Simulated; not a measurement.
Consider Ge₃N₄ (space group P6_3/m, No. 176).

```
Ge3N4
1.0
    8.12945     0.00000     0.00000
   -4.06473     7.04031     0.00000
    0.00000     0.00000     3.11408
Ge N
6 8
Cartesian
  5.78341   1.65685   2.33556
 -1.71869   5.38346   0.77852
  1.45683   5.83701   0.77852
  2.60789   1.20331   2.33556
  3.80287   4.18016   2.33556
  0.26185   2.86016   0.77852
  4.06473   2.34677   2.33556
  0.00000   4.69354   0.77852
  1.48998   6.84675   2.33556
  2.57475   0.19356   0.77852
  2.94498   4.71374   0.77852
  1.11974   2.32658   2.33556
 -2.60972   4.90730   2.33556
  6.67445   2.13301   0.77852
```

Cartesian axes are those of the cell as printed.

All numbers come from PBE/PAW, without spin-orbit coupling.

Before the change:

* **Electron mass**: 0.21 mₑ along c, 0.24 mₑ across (at Γ)
* **Valence-band top at Γ**: 0.00, -0.22, -0.44 eV

Perturbation: the cell is stretched by 0.66 % along x with no lateral relaxation; the atoms relax in the strained cell.

Estimate the effect on the electron mass.

The electron mass changes from 0.21 mₑ along c, 0.24 mₑ across (at Γ) to 0.21 mₑ along z, 0.24 mₑ across (at Γ).

What does the calculation give for the valence-band top at Γ after the change?

The valence-band top at Γ (three highest levels, from the VBM) becomes 0.00, -0.22, -0.45 eV (base: 0.00, -0.22, -0.44 eV).

The levels and masses belong to the bands next to the band gap. Masses are band curvatures over ±0.01 Å⁻¹ around the edge. No phonon test of stability was made.
